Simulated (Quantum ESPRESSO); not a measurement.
**Short convergence ladders for LiI (I4mm, 2 atoms in the cell)**

```
CELL_PARAMETERS angstrom
      0.00000     3.02505     3.02505
      3.02505     0.00000     3.02505
      3.02505     3.02505     0.00000
ATOMIC_POSITIONS crystal
  Li 0.00826 0.00826 0.99174
  I  0.50000 0.50000 0.50000
```

Base method: PBE, SSSP 1.1.2 precision (PBE) pseudopotentials (plane waves; Quantum ESPRESSO 7.5).

Base settings: ecutwfc = 50 Ry; ecutrho = 400 Ry; occupations = smearing; smearing = fermi-dirac; degauss = 0.0036749 Ry; potentials = {Li: li_pbe_v1.4.uspp.F.UPF, I: I.pbe-n-kjpaw_psl.0.2.UPF}; K_POINTS = automatic 3 3 3 0 0 0; conv_thr = 1e-10 Ry; mixing_beta = 0.7.

The count of work is k-points × plane waves × bands × iterations; it is no time. 

**The cutoff for other potential files**

Level: DFT, PBE, plane waves, PseudoDojo standard norm-conserving (PBE) pseudopotentials.

In this ladder: ecutrho = default; pseudopotentials = {Li: Li.upf, I: I.upf}.

The second cell is the first with its lattice scaled by 0.98.

The mesh stays at the base's, so the ladder's end is converged at best in this setting alone.

Only quantities that move along the ladder and can be compared are tabulated; the gap is left out on so coarse a mesh.

```csv
ecutwfc,free energy less the last step's (meV/atom),energy of the compressed cell less the first (meV/atom),pressure (GPa),count of work / last
34 Ry,1114.46,8.23,-20.32,0.096
41 Ry,392.57,14.27,-9.17,0.14
52 Ry,56.89,13.94,-1.73,0.21
64 Ry,3.29,12.41,0.27,0.28
75 Ry,0.36,12.23,0.50,0.35
90 Ry,0.15,12.22,0.50,0.47
112 Ry,0.07,12.22,0.50,0.64
150 Ry,0.00,12.21,0.50,1.0
```

Coarsest ecutwfc that holds the pressure within 0.5 GPa of the last step, with all finer ones: 64 Ry, at 0.28 of the last step's count of work; the step before is off by 2.2 GPa.

Coarsest ecutwfc that holds the energy of the compressed cell less the first within 1 meV/atom of the last step, with all finer ones: 64 Ry, at 0.28 of the last step's count of work; the step before is off by 1.7 meV/atom.

Coarsest ecutwfc that holds the free energy within 2 meV/atom of the last step, with all finer ones: 75 Ry, at 0.35 of the last step's count of work; the step before is off by 3.3 meV/atom.

The energy difference between the two cells stays within 1 meV/atom of the last step's from 64 Ry on, the total only from 75 Ry on: much of the error is common to both cells and cancels.

At the lowest cutoff the pressure lies 20.8 GPa under the last step's, the usual sign of Pulay stress in an incomplete plane-wave basis.

**The density cutoff**

The second cell is the first with its lattice scaled by 0.98.

The mesh stays at the base's, so the ladder's end is converged at best in this setting alone.

Only quantities that move along the ladder and can be compared are tabulated; the gap is left out on so coarse a mesh.

| ecutrho | free energy less the last step's (meV/atom) | energy of the compressed cell less the first (meV/atom) | pressure (GPa) | largest difference of a force vector from the last step's (eV/Å) |
|---|---|---|---|---|
| 100 Ry | -19.46 | 18.04 | 2.05 | 0.030 |
| 150 Ry | -0.08 | 12.56 | 0.55 | 0.000 |
| 200 Ry | -0.16 | 12.50 | 0.52 | 0.000 |
| 250 Ry | -0.10 | 12.49 | 0.50 | 0.000 |
| 300 Ry | -0.02 | 12.48 | 0.51 | 0.000 |
| 400 Ry | -0.03 | 12.48 | 0.51 | 0.000 |
| 500 Ry | -0.01 | 12.48 | 0.51 | 0.000 |
| 600 Ry | 0.00 | 12.48 | 0.51 | 0.000 |
| 800 Ry | 0.00 | 12.48 | 0.51 | 0.000 |

Coarsest ecutrho that holds the pressure within 0.5 GPa of the last step, with all finer ones: 150 Ry; the step before is off by 1.5 GPa.

Coarsest ecutrho that holds the energy of the compressed cell less the first within 0.2 meV/atom of the last step, with all finer ones: 150 Ry; the step before is off by 5.6 meV/atom.

Coarsest ecutrho that holds the free energy within 1 meV/atom of the last step, with all finer ones: 150 Ry; the step before is off by 19 meV/atom.

On the base run: the starting cell has typed, rounded lattice constants, without a prior relaxation at this level. Its lattice was rescaled by up to half a per cent. One atom was moved a little off its site on purpose.
